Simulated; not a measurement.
System: L1₀ (CuAu-type) FePd. Method: PBEsol (PAW).

Settings: plane-wave cutoff 520 eV, 20×20×16 k mesh (along the axes of the cell as run), Fermi–Dirac smearing 0.05 eV, spin-polarised with parallel moments, scalar-relativistic PAW data made under PBE.

The volume scan:

```csv
V (Å³/atom),E − E_lowest (meV/atom),P (GPa)
12.665,14.06,8.91
12.929,3.36,4.18
13.192,0.00,-0.01
13.456,3.12,-3.70
13.720,11.95,-6.96
```

Estimate the bulk modulus from the pressures at 12.929 and 13.456 Å³/atom, and compare it with a fit to all energies.

B = −V dP/dV. Between V = 12.929 and 13.456 Å³/atom, dP/dV = (-3.70 − (4.18))/(13.456 − 12.929) = -15.0 GPa per Å³/atom; at the midpoint 13.192 Å³/atom this gives B ≈ 197 GPa. The third-order Birch–Murnaghan fit gives V0 = 13.192 Å³/atom, B0 = 196 GPa, B′ = 5.2, which lies within 1 % of that estimate.

Shape and atoms are relaxed at each volume.

Note: the bulk modulus comes from volumes at which shape and atoms were relaxed.

The computed numbers hold no vibrational or temperature effects.

The result took about 16 core-minutes (a rough figure).
